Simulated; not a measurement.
The parent structure is Sn in the diamond structure (space group Fd-3m, No. 227; a = 6.567 Å).

The values are results of plane-wave PAW DFT at the r2SCAN level (unnamed code 500 eV), without spin-orbit coupling, not measurements.

One change was made to it. Results:

```
quantity             base     after
---------------  --------  --------
volume per atom  35.40 Å³  23.12 Å³
band gap             zero      zero
```

### Question
Which of these changes matches the shifts?
A. pressure 50 GPa
B. pressure 3 GPa
C. pressure 7 GPa

### Answer
A, pressure 50 GPa. For comparison, the volume per atom in the other runs: pressure 7 GPa gives 31.34 Å³; pressure 3 GPa gives 33.32 Å³.

Load acts through the strain it causes; cell and atoms are relaxed under it. Stability against distortions was not tested. Real tin leaves the diamond structure (grey tin) for the denser white tin already near room temperature without any load, and pressure favours the denser phases further. Those were not computed, so the compressed diamond cells here are hypothetical. The zero gap of the parent is no artefact: grey tin is a zero-gap semimetal, whose filled and empty bands touch at Γ by symmetry.
